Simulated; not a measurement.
Start from Ti$_{2}$InN (space group P6_3/mmc, No. 194; a = 3.054 Å, c = 13.884 Å; a cell from a computed database, its experimental status unchecked).

Computed with PBEsol, no spin-orbit coupling.

Before the change:

- Pressure = 0.0 GPa
- Band gap = zero

Modification: every lattice vector is stretched by 1.70 %, atoms relaxed at fixed cell.

**Question.** What happens to the energy relative to the base?

**Answer.** The energy goes up by 16 meV/atom.

**Question.** Estimate the effect on the pressure.

**Answer.** The pressure (mean of the normal stresses, compression positive) goes from zero to -6.4 GPa.

**Question.** What does the calculation give for the largest internal atomic displacement after the change?

**Answer.** The largest internal atomic displacement amounts to 0.032 Å.

**Question.** What does the calculation give for the band gap after the change?

**Answer.** The band gap remains zero.

The cells carry an imposed strain or load. Stability against distortions was not tested. The final runs are not spin-polarised.
